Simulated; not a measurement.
Starting structure for the (101) surface of anatase TiO2 in its 1x1 cell (cut with top plane O, bottom plane O), outermost plane spacing 0.73 Å in the ideal cut.

```yaml
crystal:
  lattice:
    - [3.79876, 0.00000, 0.00000]
    - [1.89938, 5.20899, 0.00000]
    - [0.00000, 0.00000, 29.00000]
  atoms:
    - { symbol: O, position: [0.31197, 0.37606, 0.27661] }
    - { symbol: Ti, position: [0.13296, 0.73408, 0.30179] }
    - { symbol: O, position: [0.59521, 0.80958, 0.30710] }
    - { symbol: O, position: [0.95395, 0.09210, 0.32698] }
    - { symbol: Ti, position: [0.41620, 0.16760, 0.33229] }
    - { symbol: O, position: [0.23719, 0.52562, 0.35747] }
    - { symbol: O, position: [0.44493, 0.11014, 0.39858] }
    - { symbol: Ti, position: [0.26592, 0.46816, 0.42377] }
    - { symbol: O, position: [0.72817, 0.54366, 0.42908] }
    - { symbol: O, position: [0.08691, 0.82619, 0.44895] }
    - { symbol: Ti, position: [0.54916, 0.90169, 0.45426] }
    - { symbol: O, position: [0.37015, 0.25971, 0.47944] }
    - { symbol: O, position: [0.57789, 0.84423, 0.52056] }
    - { symbol: Ti, position: [0.39888, 0.20225, 0.54574] }
    - { symbol: O, position: [0.86113, 0.27775, 0.55105] }
    - { symbol: O, position: [0.21987, 0.56027, 0.57092] }
    - { symbol: Ti, position: [0.68212, 0.63577, 0.57623] }
    - { symbol: O, position: [0.50311, 0.99379, 0.60142] }
    - { symbol: O, position: [0.71085, 0.57831, 0.64253] }
    - { symbol: Ti, position: [0.53183, 0.93633, 0.66771] }
    - { symbol: O, position: [0.99409, 0.01183, 0.67302] }
    - { symbol: O, position: [0.35282, 0.29435, 0.69290] }
    - { symbol: Ti, position: [0.81507, 0.36985, 0.69821] }
    - { symbol: O, position: [0.63606, 0.72787, 0.72339] }
```

These are PBE (plane waves to 420 eV, PAW) values and carry that method's errors.

Set-up: 24 atoms, O16Ti8, 13.0 Å thick at the start; mesh 7x5x1; 0.025 eV smearing; dipole correction on; all atoms relaxed; held to the part of the start's symmetry that mesh and held atoms allow; no spin, no spin-orbit, no U.

### Question
Which atoms move most when this structure relaxes, how far, and what energy is gained?

### Answer
the energy falls by 1.81 eV. Moves over a fifth of the largest (Å, atoms counted from 1):

| atom | Δx | Δy | Δz |
|---|---|---|---|
| O1 | 0.00 | 0.34 | 0.01 |
| O24 | 0.00 | -0.34 | -0.01 |
| O3 | 0.00 | 0.21 | -0.21 |
| Ti5 | 0.00 | 0.22 | -0.20 |
| Ti20 | 0.00 | -0.22 | 0.20 |
| O22 | 0.00 | -0.21 | 0.21 |
| O4 | 0.00 | 0.21 | -0.05 |
| O21 | 0.00 | -0.21 | 0.05 |
| O6 | 0.00 | 0.20 | 0.06 |
| O19 | 0.00 | -0.20 | -0.06 |
| Ti2 | 0.00 | 0.08 | 0.18 |
| Ti23 | 0.00 | -0.08 | -0.18 |
| Ti11 | 0.00 | 0.09 | -0.11 |
| Ti14 | 0.00 | -0.09 | 0.11 |
| O7 | 0.00 | 0.11 | -0.03 |
| Ti8 | 0.00 | 0.01 | 0.12 |
| Ti17 | 0.00 | -0.01 | -0.12 |
| O18 | 0.00 | -0.11 | 0.03 |
| O10 | 0.00 | 0.08 | -0.02 |
| O15 | 0.00 | -0.08 | 0.02 |

Path of the relaxation:

| step | E − E_final (eV) | largest force component (eV/Å) |
|---|---|---|
| 1 | 1.809 | 3.718 |
| 2 | 0.589 | 1.929 |
| 3 | 0.212 | 0.973 |
| 5 | 0.023 | 0.222 |
| 6 | 0.009 | 0.195 |
| 7 | 0.003 | 0.140 |
| 8 | 0.000 | 0.027 |
| 9 | 0.000 | 0.010 |
